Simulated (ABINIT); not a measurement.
Worked example: self-consistent single point of FePt (P4/mmm, 2 atoms in the cell) in ABINIT

Computed with PBE, norm-conserving pseudopotentials (PseudoDojo nc-sr-05 PBE standard) (plane waves; ABINIT 10.0.3).

This input was run:

```
# FePt, PseudoDojo nc-sr-05 PBE standard
pp_dirpath "./"
pseudos "Fe.upf, Pt.upf"
acell 3*1.0 Angstrom
rprim
         2.7937450000    0.0000000000    0.0000000000
         0.0000000000    2.7937450000    0.0000000000
         0.0000000000    0.0000000000    3.8274300000
natom 2
ntypat 2
znucl 26 78
typat 1 2
xred
         0.0000000000    0.0000000000    0.0000000000
         0.5000000000    0.5000000000    0.5000000000
ecut 45
ixc 11
nsppol 2
spinat
      0 0 4
      0 0 1
occopt 3
tsmear 0.136 eV
nband 27
kptopt 1
ngkpt 12 12 9
nshiftk 1
shiftk 0 0 0
nstep 100
toldfe 1.0e-09
prtwf 0
prtden 0
prtvol 1
enunit 2
```

The program printed (abridged):

```
 Symmetries : space group P4/m m m (#123); Bravais tP (primitive tetrag.)

 -outvars: echo values of preprocessed input variables --------
            acell      1.8897261329E+00  1.8897261329E+00  1.8897261329E+00 Bohr
             ecut      4.50000000E+01 Hartree
           enunit           2
              ixc          11
         kptrlatt       12    0    0      0   12    0      0    0    9
          kptrlen      6.33529552E+01
            natom           2
            nband          27
            ngfft          32      32      45
             nkpt         140
           nspden           2
           nsppol           2
            nstep         100
             nsym          16
           ntypat           2
           occopt           3
            rprim      2.7937450000E+00  0.0000000000E+00  0.0000000000E+00
                       0.0000000000E+00  2.7937450000E+00  0.0000000000E+00
                       0.0000000000E+00  0.0000000000E+00  3.8274300000E+00
          spgroup         123
           spinat      0.0000000000E+00  0.0000000000E+00  4.0000000000E+00
                       0.0000000000E+00  0.0000000000E+00  1.0000000000E+00
           toldfe      1.00000000E-09 Hartree
           tsmear      4.99790825E-03 Hartree
            typat      1  2
             xred      0.0000000000E+00  0.0000000000E+00  0.0000000000E+00
                       5.0000000000E-01  5.0000000000E-01  5.0000000000E-01
            znucl       26.00000   78.00000

== DATASET  1 ==================================================================

 Exchange-correlation functional for the present dataset will be:
  GGA: Perdew-Burke-Ernzerhof functional - ixc=11
 Citation for XC functional:
  J.P.Perdew, K.Burke, M.Ernzerhof, PRL 77, 3865 (1996)

 Real(R)+Recip(G) space primitive vectors, cartesian coordinates (Bohr,Bohr^-1):
 R(1)=  5.2794129  0.0000000  0.0000000  G(1)=  0.1894150  0.0000000  0.0000000
 R(2)=  0.0000000  5.2794129  0.0000000  G(2)=  0.0000000  0.1894150  0.0000000
 R(3)=  0.0000000  0.0000000  7.2327945  G(3)=  0.0000000  0.0000000  0.1382591
 Unit cell volume ucvol=  2.0159390E+02 bohr^3
 Angles (23,13,12)=  9.00000000E+01  9.00000000E+01  9.00000000E+01 degrees

 getcut: wavevector=  0.0000  0.0000  0.0000  ngfft=  32  32  45
         ecut(hartree)=     45.000   => boxcut(ratio)=   2.00721

12 -101130 2 -1 1426                          pspcod,pspxc,lmax,lloc,mmax
     nproj     2     2     2     0

12 -101130 3 -1 1374                          pspcod,pspxc,lmax,lloc,mmax
     nproj     2     2     2     2

   1.41246525E+03                                ecore*ucvol(ha*bohr**3)

 newkpt: prtvol=0 or 1, do not print more k-points.
 newkpt: prtvol=0 or 1, do not print more k-points.
_setup2: Arith. and geom. avg. npw (full set) are    2906.825    2906.808
--- !BeginCycle
solver: {iscf: 7, nstep: 100, nline: 4, wfoptalg: 0, }
tolerances: {toldfe: 1.00E-09, }
...

     iter   Etot(hartree)     deltaE(h) residm    vres2    magn
 ETOT  1  -255.29660002005    -2.55E+02 4.25E-01 5.50E+03 3.001
 ETOT  2  -252.00265115787     3.29E+00 9.86E-02 4.43E+04 1.917
 ETOT  3  -255.89557806830    -3.89E+00 5.24E-02 2.98E+02 3.284
 ETOT  4  -255.93389244916    -3.83E-02 2.91E-02 2.01E+02 3.419
 ETOT  5  -255.94938740479    -1.55E-02 5.03E-03 1.40E+01 3.438
 ETOT  6  -255.95068125231    -1.29E-03 1.13E-02 1.14E-01 3.470
   [... 2 lines left out ...]
 ETOT  9  -255.95070739657    -3.31E-06 4.23E-03 4.45E-04 3.487
 ETOT 10  -255.95070743567    -3.91E-08 1.22E-03 8.90E-05 3.486
 ETOT 11  -255.95070744248    -6.81E-09 1.27E-03 8.58E-06 3.486
 ETOT 12  -255.95070744336    -8.76E-10 2.98E-04 6.57E-07 3.486
 ETOT 13  -255.95070744351    -1.52E-10 3.95E-04 3.25E-07 3.486
 At SCF step   13, etot is converged :
  for the second time, diff in etot=  1.525E-10 < toldfe=  1.000E-09

 Cartesian components of stress tensor (hartree/bohr^3)
  sigma(1 1)=  3.36394315E-04  sigma(3 2)=  0.00000000E+00
  sigma(2 2)=  3.36394315E-04  sigma(3 1)=  0.00000000E+00
  sigma(3 3)=  3.48554207E-04  sigma(2 1)=  0.00000000E+00

 Integrated electronic and magnetization densities in atomic spheres:
 Radius=ratsph(iatom), smearing ratsm=  0.0000. Diff(up-dn)=approximate z local magnetic moment.
 Atom    Radius    up_density   dn_density  Total(up+dn)  Diff(up-dn)
    1   2.00000     8.507484     5.406205     13.913689     3.101279
    2   2.00000     7.420112     7.035367     14.455480     0.384745
  Sum:             15.927596    12.441572     28.369169     3.486024
 Total magnetization (from the atomic spheres):             3.486024
 Total magnetization (exact up - dn):                       3.486219

 ----iterations are completed or convergence reached----

 reduced coordinates (array xred) for    2 atoms
       0.000000000000      0.000000000000      0.000000000000
       0.500000000000      0.500000000000      0.500000000000
 cartesian forces (eV/Angstrom) at end:
    1     -0.00000000000000    -0.00000000000000    -0.00000000000000
    2     -0.00000000000000    -0.00000000000000    -0.00000000000000
 frms,max,avg= 0.0000000E+00 0.0000000E+00   0.000E+00  0.000E+00  0.000E+00 e/A
 length scales=  1.889726132886  1.889726132886  1.889726132886 bohr
              =  1.000000000000  1.000000000000  1.000000000000 angstroms
 Fermi (or HOMO) energy (hartree) =   0.48455   Average Vxc (hartree)=  -0.49315
 Magnetization (Bohr magneton)=  3.48621860E+00
 Total spin up =  1.87431093E+01   Total spin down =  1.52568907E+01
 Eigenvalues (hartree) for nkpt= 140  k points, SPIN UP:
 kpt#   1, nband= 27, wtk=  0.00077, kpt=  0.0000  0.0000  0.0000 (reduced coord)
  -3.13901   -2.78862   -1.54974   -1.54009   -1.54009   -1.45344   -1.45040   -1.45040
   0.15096    0.26658    0.27606    0.35717    0.35717    0.37060    0.39427    0.40330
   [... lines left out ...]
 Fermi (or HOMO) energy (eV) =  13.18528   Average Vxc (eV)= -13.41916
   [... lines left out ...]

 Eigenvalues (   eV  ) for nkpt= 140  k points, SPIN DOWN:
 kpt#   1, nband= 27, wtk=  0.00077, kpt=  0.0000  0.0000  0.0000 (reduced coord)
 -85.16944  -72.49328  -39.28187  -39.17466  -39.17466  -38.48485  -38.40540  -38.40540
   4.21630    7.93096    7.97251   11.02593   11.02593   12.44281   12.55097   13.81641
  14.78416   14.78416   14.84492   15.40287   22.71641   24.49703   24.49703   29.77937
  31.55806   32.00922   33.98790
 prteigrs : prtvol=0 or 1, do not print more k-points.

--- !EnergyTerms
comment             : Components of total free energy in Hartree
kinetic             :  9.47907072965647E+01
hartree             :  5.39514622341885E+01
xc                  : -4.15358653501892E+01
Ewald energy        : -1.79668973344706E+02
psp_core            :  7.00648798056349E+00
local_psp           : -1.91478641397187E+02
non_local_psp       :  9.87613672900691E-01
internal            : -2.55947208907865E+02
'-kT*entropy'       : -3.49853564322085E-03
total_energy        : -2.55950707443508E+02
total_energy_eV     : -6.96477294948385E+03
band_energy         : -2.26614049222753E+01
...

-Cartesian components of stress tensor (GPa)         [Pressure= -1.0016E+01 GPa]
- sigma(1 1)=  9.89706078E+00  sigma(3 2)=  0.00000000E+00
- sigma(2 2)=  9.89706078E+00  sigma(3 1)=  0.00000000E+00
- sigma(3 3)=  1.02548171E+01  sigma(2 1)=  0.00000000E+00

 Calculation completed.
```

The run converged in 13 iterations.

The starting cell comes from a database of computed structures (which also holds hypothetical and non-ambient phases and stackings), without a prior relaxation at this level. Its lattice was rescaled by a random factor within 2.5 % of one. The magnetic order is the one reached from the typed start; others were not searched systematically. With a pressure of about -10 GPa the cell is away from its equilibrium volume at this level.

Cost on one core of a shared machine: roughly 10 min.
